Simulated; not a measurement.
Consider interstitial H in 3C silicon carbide with all lengths changed by -1 %, charge state +1. Computed with PBE, PAW (plane waves to 420 eV).

Input file:

Input:
```yaml
crystal:
  lattice:
    - [8.6724, 0.0, 0.0]
    - [0.0, 8.6724, 0.0]
    - [0.0, 0.0, 8.6724]
  atoms:
    - { symbol: Si, position: [0.0014097, -0.002403, -0.0015397] }
    - { symbol: Si, position: [0.0031381, 0.0054415, 0.4990304] }
    - { symbol: Si, position: [-0.0008353, 0.5022162, -0.0009644] }
    - { symbol: Si, position: [-0.0056131, 0.4962224, 0.5001237] }
    - { symbol: Si, position: [0.4991984, -0.0007586, 0.0009111] }
    - { symbol: Si, position: [0.5018602, -0.0023479, 0.4986973] }
    - { symbol: Si, position: [0.5003791, 0.5000727, -0.0003263] }
    - { symbol: Si, position: [0.500801, 0.5020053, 0.5008217] }
    - { symbol: C, position: [0.1319749, 0.1327384, 0.3676304] }
    - { symbol: C, position: [0.1252749, 0.1246977, 0.8752975] }
    - { symbol: C, position: [0.1254066, 0.6232193, 0.3747477] }
    - { symbol: C, position: [0.1245716, 0.6271553, 0.8746367] }
    - { symbol: C, position: [0.6248757, 0.1248847, 0.3748623] }
    - { symbol: C, position: [0.6253106, 0.1225059, 0.8747684] }
    - { symbol: C, position: [0.6254055, 0.6270149, 0.3756236] }
    - { symbol: C, position: [0.6253682, 0.624927, 0.8749587] }
    - { symbol: Si, position: [-0.0082225, 0.2613014, 0.2379823] }
    - { symbol: Si, position: [-0.0008357, 0.2498344, 0.7519935] }
    - { symbol: Si, position: [0.0004257, 0.7499415, 0.2509636] }
    - { symbol: Si, position: [0.0012233, 0.7514209, 0.7472468] }
    - { symbol: Si, position: [0.4998836, 0.2501027, 0.2500795] }
    - { symbol: Si, position: [0.5029826, 0.2502075, 0.7529825] }
    - { symbol: Si, position: [0.4992609, 0.7499233, 0.2502535] }
    - { symbol: Si, position: [0.5009927, 0.7502369, 0.749997] }
    - { symbol: C, position: [0.1275716, 0.3726214, 0.1304587] }
    - { symbol: C, position: [0.117789, 0.372402, 0.632635] }
    - { symbol: C, position: [0.1256389, 0.875329, 0.1261735] }
    - { symbol: C, position: [0.1248874, 0.878583, 0.6216753] }
    - { symbol: C, position: [0.6250371, 0.3746602, 0.1249632] }
    - { symbol: C, position: [0.6248362, 0.3755074, 0.6260473] }
    - { symbol: C, position: [0.6243276, 0.8737543, 0.1250536] }
    - { symbol: C, position: [0.6264889, 0.8741582, 0.6243987] }
    - { symbol: Si, position: [0.2502683, -0.0028972, 0.2441906] }
    - { symbol: Si, position: [0.2491857, -0.0023146, 0.75201] }
    - { symbol: Si, position: [0.250092, 0.4951814, 0.2531091] }
    - { symbol: Si, position: [0.2508105, 0.5026191, 0.7522541] }
    - { symbol: Si, position: [0.7481523, -0.0022303, 0.2509246] }
    - { symbol: Si, position: [0.7514374, -0.0008109, 0.7486969] }
    - { symbol: Si, position: [0.7479215, 0.5024152, 0.2493627] }
    - { symbol: Si, position: [0.7506525, 0.5012444, 0.7494821] }
    - { symbol: C, position: [0.3784574, 0.1284146, 0.1255146] }
    - { symbol: C, position: [0.3782467, 0.1202924, 0.6281474] }
    - { symbol: C, position: [0.3750848, 0.6241762, 0.1251819] }
    - { symbol: C, position: [0.3747256, 0.6262139, 0.6253643] }
    - { symbol: C, position: [0.8720541, 0.1204602, 0.1219486] }
    - { symbol: C, position: [0.8759311, 0.1265141, 0.6240554] }
    - { symbol: C, position: [0.8746441, 0.6262478, 0.1254034] }
    - { symbol: C, position: [0.8761099, 0.6250661, 0.6240763] }
    - { symbol: Si, position: [0.2499964, 0.2501994, 0.0000652] }
    - { symbol: Si, position: [0.2636231, 0.2517634, 0.5229741] }
    - { symbol: Si, position: [0.2500729, 0.7498904, 0.0008965] }
    - { symbol: Si, position: [0.249169, 0.7500098, 0.4996633] }
    - { symbol: Si, position: [0.7472004, 0.2501019, -0.0026581] }
    - { symbol: Si, position: [0.748293, 0.2501179, 0.5008347] }
    - { symbol: Si, position: [0.7500814, 0.7503924, -0.0007165] }
    - { symbol: Si, position: [0.7528607, 0.7512996, 0.4989326] }
    - { symbol: C, position: [0.3850361, 0.3794096, 0.381853] }
    - { symbol: C, position: [0.3752561, 0.3746597, 0.8749482] }
    - { symbol: C, position: [0.3738587, 0.8755577, 0.3745353] }
    - { symbol: C, position: [0.3751552, 0.8736628, 0.8757136] }
    - { symbol: C, position: [0.8710901, 0.3706624, 0.378964] }
    - { symbol: C, position: [0.873993, 0.3753852, 0.8752555] }
    - { symbol: C, position: [0.8783036, 0.8784856, 0.3752067] }
    - { symbol: C, position: [0.8756749, 0.8741473, 0.8737274] }
    - { symbol: H, position: [0.1671536, 0.2536335, 0.3379052] }
  symmetry: { detect: false }
basis:
  ecutwfc: 420
  ecutrho_ratio: 4
  xc_grid: 2
kpoints:
  mp_grid: { grid: [2, 2, 2], shift: [0.5, 0.5, 0.5] }
hamiltonian:
  xc: pbe
  dispersion: none
  pseudopotentials: { kind: paw }
total_charge: 1
scf:
  occupations: { method: fermi_dirac, width: 0.01 }
  n_extra_bands: 14
  lower_state_search: "off"
relax:
  f_tol: 0.025
  max_steps: 70
  adjacent_minimum: "off"
  escape_saddle: false
output:
  forces: true
```

What the program printed (shortened: later set-up and iteration lines, positions, band rows, forces cut):

```
Relaxation: its limit of steps is 70 (relax.max_steps)
WARN dft: RAYON_NUM_THREADS=4 ignored (pool sized by the plan → 4); use --threads N
Pseudopotentials: kind: paw
Pseudopotential: Si, paw, valence charge 4
Pseudopotential: C, paw, valence charge 4
Pseudopotential: H, paw, valence charge 1
Functional definition: PBE
Crystal: 65 atoms, lattice volume = 652.256 Å³
Basis set: ecut = 420 eV, 12893 PW (Γ), exchange–correlation on 120×120×120 points (8 copies of the dense FFT grid, shifted against one another)
Bands: 142, of which v1, the nominal top of the filled ones, is band 128 counted from 1 (127 counted from 0)
Symmetry: 1 space group operations
k-points: 4 of 8 (time reversal used)
Initial density: superposition of atomic densities (neutral atoms scaled as one to the charged cell's electrons …
Initial wavefunctions: pseudopotential atomic-orbital guess
Eigensolver: davidson
Functional: x = pbe(κ = 0.804, μ = 0.2195149727645171), c = pbe(β = 0.06672455060314922)
SCF iter   1: F=—  HF=-28412.579694 eV  |F-HF|=—  |Δ(HF+E_count)|=         —  Δρ=2.38e-3  dr2=1.06e-1  ethr=1.77e-3  ⟨swp⟩=7.0  Hψ=2889  notcnv=0
all-band conjugate gradients solve this SCF's bands
preconditioner: auto → Resta (q_TF=auto, 2.335 Å⁻¹)
SCF iter   2: F=—  HF=-28412.566805 eV  |F-HF|=—  |Δ(HF+E_count)|=   1.29e-2  Δρ=1.29e-3  dr2=2.65e-2  ethr=4.15e-5  ⟨swp⟩=3.0  Hψ=1025  notcnv=0  defer=31
SCF iter   3: F=—  HF=-28412.562366 eV  |F-HF|=—  |Δ(HF+E_count)|=   4.44e-3  Δρ=3.06e-4  dr2=1.02e-3  ethr=1.03e-5  ⟨swp⟩=3.2  Hψ=1100  notcnv=0  defer=31
SCF iter   4: F=—  HF=-28412.561651 eV  |F-HF|=—  |Δ(HF+E_count)|=   7.15e-4  Δρ=1.05e-4  dr2=7.14e-5  ethr=3.99e-7  ⟨swp⟩=2.0  Hψ=1020  notcnv=0  defer=31
iter 5 did not close the SCF: its close was put off for the readings that it lacked (scf_convergence_deferred on its scf_iter line)
SCF iter   5: F=-28412.561652 eV  HF=-28412.561653 eV  |F-HF|=1.79e-6  |Δ(HF+E_count)|=   1.93e-6  Δρ=2.48e-5  dr2=4.72e-6  ethr=2.79e-8  ⟨swp⟩=2.0  Hψ=1056  notcnv=0  defer=31
SCF iter   6: F=-28412.561653 eV  HF=-28412.561653 eV  |F-HF|=8.13e-8  |Δ(HF+E_count)|=   2.19e-8  Δρ=7.35e-6  dr2=4.11e-7  ethr=1.84e-9  ⟨swp⟩=2.0  Hψ=1839  notcnv=0
SCF 1 converged in 6 iterations: F = -28412.561653 eV  dr2 = 4.11e-7
relax step   1: F+E_penalty+E_count = -28412.56165324 eV  Δ(F+E_penalty+E_count) = +0.000e0 eV  Δτ_max = 0.0000 Å  (6 SCF iters, dr2 threshold 1.56e-5 eV, accepted)
density extrapolation: transplant  |δρ|_rms = 7.927e-2 e/Å³  SAD shift = 1.247e-2 e/Å³
SCF 2 converged in 5 iterations: F = -28413.081668 eV  dr2 = 3.23e-6
relax step   2: F+E_penalty+E_count = -28413.08166803 eV  Δ(F+E_penalty+E_count) = -5.200e-1 eV  Δτ_max = 0.0889 Å  (5 SCF iters, dr2 threshold 1.00e-4 eV, accepted)
density extrapolation: transplant  |δρ|_rms = 7.926e-2 e/Å³  SAD shift = 1.015e-2 e/Å³
SCF 3 converged in 4 iterations: F = -28413.285154 eV  dr2 = 3.90e-5
relax step   3: F+E_penalty+E_count = -28413.28515449 eV  Δ(F+E_penalty+E_count) = -2.035e-1 eV  Δτ_max = 0.2000 Å  (4 SCF iters, dr2 threshold 9.05e-5 eV, accepted)
density extrapolation: transplant  |δρ|_rms = 7.913e-2 e/Å³  SAD shift = 1.931e-3 e/Å³
SCF 4 converged in 4 iterations: F = -28413.301424 eV  dr2 = 2.70e-6
relax step   4: F+E_penalty+E_count = -28413.30142437 eV  Δ(F+E_penalty+E_count) = -1.627e-2 eV  Δτ_max = 0.0315 Å  (4 SCF iters, dr2 threshold 1.00e-4 eV, accepted)
density extrapolation: transplant  |δρ|_rms = 7.915e-2 e/Å³  SAD shift = 7.760e-3 e/Å³
SCF 5 converged in 4 iterations: F = -28413.316359 eV  dr2 = 1.81e-5
relax step   5: F+E_penalty+E_count = -28413.31635874 eV  Δ(F+E_penalty+E_count) = -1.493e-2 eV  Δτ_max = 0.2000 Å  (4 SCF iters, dr2 threshold 2.54e-5 eV, accepted)
density extrapolation: transplant  |δρ|_rms = 7.912e-2 e/Å³  SAD shift = 3.054e-3 e/Å³
SCF 6 converged in 4 iterations: F = -28413.318518 eV  dr2 = 3.34e-6
relax step   6: F+E_penalty+E_count = -28413.31851778 eV  Δ(F+E_penalty+E_count) = -2.159e-3 eV  Δτ_max = 0.0758 Å  (4 SCF iters, dr2 threshold 4.78e-6 eV, accepted)
SCF 7 converged in 3 iterations: F = -28413.318518 eV  dr2 = 3.94e-8
relax step   7: F+E_penalty+E_count = -28413.31851840 eV  Δ(F+E_penalty+E_count) = -6.162e-7 eV  Δτ_max = 0.0000 Å  (3 SCF iters, accepted)
SCF converged after 3 iterations
Stability not checked (too_few_readings)
Free energy (F): -28413.318518 eV
Harris-Foulkes:  -28413.318518 eV  (|F-HF|=4.49e-9)
Internal energy: -28413.318518 eV  (E = F + TS)
E sigma→0 (E₀):  -28413.318518 eV
Fermi energy:    10.664407 eV
--- Per-component energies (eV) ---
  E_band       = 953.995216
  E_kinetic    = 4371.461664
  E_local      = -3319.436980  (includes V_loc(G=0)·N_el)
  E_nonlocal   = 1663.232347
  E_hartree    = 1023.441983
  E_xc         = -3384.542340
  E_vxc        = -3510.901157  (∫ρ·V_xc dr)
  E_paw        = -19588.991453  (= ΣΔE_a)
  E_vpaw       = -297.243337  (= ΣTr[D̂ρ^β])
  E_aug_tail   = -0.000714  (compensation charges beyond the density's cutoff)
  E_ewald      = -9178.483025
  E_smearing   = -0.000000  (= −TS)
  E_closure    = -0.000000  (closes the sum)
  E_deformation_potential = 18.394069  (in the stress; not in F)
  Σ components = -28413.318518   (vs F -28413.318518, Δ=0.00e0)
  [band-id]    e_kinetic+e_local+e_nonlocal+2·e_hartree+e_vxc+e_vpaw+e_augmentation_tail = 953.995788   (vs E_band 953.995216, Δ=5.72e-4)
--- Band table ---
  band table: none
--- Relaxed structure (7 steps of the walk, 7 accepted, 0 SCFs on fresh bases) ---
```
